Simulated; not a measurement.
Consider this model of liquid or glassy (it is in mid-quench) hafnia (Hf27O54). The frame is taken from the quench, at a set temperature of 2392 K (mean kinetic temperature of the ramp that ends there 2432 K), run with the CHGNet potential and a short-range wall. O atoms were pushed apart under 1.9 Å during the dynamics, to hinder bonds among them. The volume is set by the preparation, not predicted. It is a model cell: composition and starting density were chosen by hand, and all elements were melted together. The stretch lasted under a few ps.

```
CELL_PARAMETERS angstrom
     10.44316     0.00000     0.00000
      0.00000    10.44316     0.00000
      0.00000     0.00000    10.44316
ATOMIC_POSITIONS crystal
  Hf 0.90240 0.70731 0.64822
  Hf 0.74969 0.42778 0.39061
  Hf 0.75936 0.91135 0.08580
  Hf 0.57833 0.72557 0.67448
  Hf 0.51824 0.33667 0.83721
  Hf 0.10665 0.31984 0.30116
  Hf 0.25358 0.86222 0.63287
  Hf 0.34625 0.58874 0.79340
  Hf 0.60006 0.20819 0.50043
  Hf 0.88457 0.23573 0.13763
  Hf 0.42393 0.49847 0.45626
  Hf 0.14983 0.99936 0.14428
  Hf 0.42832 0.82839 0.10140
  Hf 0.58286 0.49882 0.11234
  Hf 0.63647 0.82623 0.36196
  Hf 0.36842 0.03296 0.37669
  Hf 0.52550 0.15446 0.14963
  Hf 0.98659 0.01938 0.85899
  Hf 0.12367 0.32029 0.95900
  Hf 0.11067 0.74877 0.91469
  Hf 0.76333 0.96107 0.62772
  Hf 0.27147 0.52697 0.12921
  Hf 0.92572 0.29228 0.61691
  Hf 0.15964 0.71632 0.33941
  Hf 0.88890 0.67765 0.18669
  Hf 0.22523 0.22502 0.64345
  Hf 0.81889 0.52544 0.92024
  O  0.27840 0.85395 0.43368
  O  0.06001 0.23425 0.77628
  O  0.32815 0.74639 0.95103
  O  0.58426 0.64904 0.39120
  O  0.67618 0.41737 0.91693
  O  0.28713 0.75511 0.19266
  O  0.33875 0.04179 0.11123
  O  0.13457 0.88597 0.78193
  O  0.50239 0.28549 0.02500
  O  0.14568 0.08296 0.97514
  O  0.94016 0.88250 0.65121
  O  0.76792 0.54299 0.12677
  O  0.90998 0.18272 0.96339
  O  0.94328 0.40960 0.27429
  O  0.02191 0.87239 0.05141
  O  0.02517 0.13822 0.21418
  O  0.99650 0.64303 0.81963
  O  0.09449 0.71903 0.55488
  O  0.69613 0.01843 0.44585
  O  0.58354 0.71843 0.11191
  O  0.36645 0.75702 0.73649
  O  0.79827 0.82539 0.25946
  O  0.81949 0.41646 0.67553
  O  0.94974 0.39485 0.00797
  O  0.42808 0.51829 0.26295
  O  0.25024 0.18684 0.34177
  O  0.82765 0.95531 0.89366
  O  0.50251 0.91822 0.28855
  O  0.31305 0.27399 0.80414
  O  0.06423 0.64068 0.13744
  O  0.07460 0.32260 0.50320
  O  0.17099 0.50009 0.30084
  O  0.37144 0.32994 0.53580
  O  0.07602 0.86753 0.29295
  O  0.59610 0.22147 0.72807
  O  0.85765 0.12680 0.67671
  O  0.18618 0.04039 0.60120
  O  0.60645 0.89314 0.72808
  O  0.64588 0.36740 0.24405
  O  0.74238 0.11640 0.16056
  O  0.74951 0.78128 0.57149
  O  0.58817 0.39386 0.49082
  O  0.17991 0.53325 0.95422
  O  0.41203 0.06619 0.53928
  O  0.51274 0.54635 0.76347
  O  0.73820 0.64806 0.77596
  O  0.78609 0.27071 0.47002
  O  0.81320 0.73815 0.02687
  O  0.36432 0.65737 0.56274
  O  0.58900 0.99429 0.02203
  O  0.51907 0.17933 0.33231
  O  0.41590 0.52128 0.99818
  O  0.21885 0.33852 0.10509
  O  0.83487 0.60749 0.39703
```

Calculation: PBE, scalar-relativistic without spin-orbit coupling (plane waves to 420 eV, PAW). Sampling: the zone centre alone; Fermi-Dirac width 0.1 eV; no spin polarisation.

Question: What static pressure (without the ions' kinetic part) does the frame have on this sampling and cutoff?

Answer: 0.51 GPa

Question: List the forces that the calculation returns.

Answer: 
```csv
atom,Fx,Fy,Fz
Hf1,3.29,-3.43,-0.98
Hf2,1.93,5.88,-2.59
Hf3,-1.88,2.71,-4.63
Hf4,1.62,-1.99,0.38
Hf5,-0.93,-0.45,-0.25
Hf6,2.12,-0.34,2.78
Hf7,-3.07,0.21,-4.54
Hf8,-3.49,-0.03,3.51
Hf9,-1.53,-2.42,2.83
Hf10,-2.10,1.10,-1.17
Hf11,0.37,0.95,-0.52
Hf12,-1.21,0.56,0.51
Hf13,1.58,1.38,-2.56
Hf14,-1.23,0.30,0.91
Hf15,3.38,-2.14,1.98
Hf16,-3.48,0.20,-0.85
Hf17,2.06,-3.04,-3.34
Hf18,1.49,4.05,-1.37
Hf19,-2.91,-1.35,-5.49
Hf20,1.30,-0.40,4.10
Hf21,0.04,3.62,1.33
Hf22,-1.13,1.63,-0.25
Hf23,0.05,-2.84,1.59
Hf24,-0.02,1.42,2.61
Hf25,1.03,-2.90,2.44
Hf26,0.00,-1.32,-2.17
Hf27,2.18,1.93,-0.60
O28,0.92,0.86,-0.22
O29,1.34,1.18,-1.97
O30,-1.44,0.05,0.64
O31,-0.94,0.30,1.87
O32,-1.05,0.21,1.41
O33,-0.29,-1.25,1.23
O34,1.71,-1.32,2.16
O35,-0.41,-1.14,2.57
O36,0.14,0.49,0.17
O37,-1.17,0.88,-0.29
O38,-0.91,1.90,1.19
O39,-0.09,-1.40,-1.50
O40,1.24,-1.82,0.36
O41,-2.08,-2.76,-0.55
O42,1.18,0.72,-2.29
O43,0.53,0.80,0.00
O44,-1.70,-0.47,-0.82
O45,0.38,-0.29,-0.19
O46,-0.37,-1.00,2.32
O47,-1.27,0.00,0.67
O48,2.77,2.78,1.91
O49,-1.17,2.53,0.36
O50,-0.17,3.19,1.36
O51,0.32,1.83,-0.56
O52,-0.25,-0.95,-1.55
O53,-0.26,-1.33,-0.57
O54,-2.06,-1.47,1.27
O55,-1.51,0.61,-2.05
O56,0.78,1.83,0.94
O57,1.45,0.09,0.14
O58,1.73,-0.36,-0.19
O59,1.89,0.92,1.24
O60,-1.60,0.75,0.88
O61,-0.92,0.60,-0.91
O62,-0.16,-0.56,-2.11
O63,-0.41,-1.94,0.10
O64,0.27,1.84,0.94
O65,-0.32,1.11,-0.17
O66,0.11,-0.19,-1.35
O67,-0.92,-0.46,0.52
O68,-3.67,-1.23,-2.88
O69,-0.17,2.42,0.27
O70,0.20,-0.73,-2.80
O71,2.75,0.84,3.22
O72,1.68,-1.66,-0.79
O73,0.02,0.64,-0.47
O74,1.08,-2.90,0.38
O75,0.61,-0.08,-1.61
O76,0.95,-4.06,-2.22
O77,-0.82,-1.51,2.30
O78,-1.05,-0.57,0.84
O79,1.50,-0.62,-0.58
O80,1.30,-0.04,4.03
O81,0.90,-0.57,-0.36
```
(forces in eV/Å)
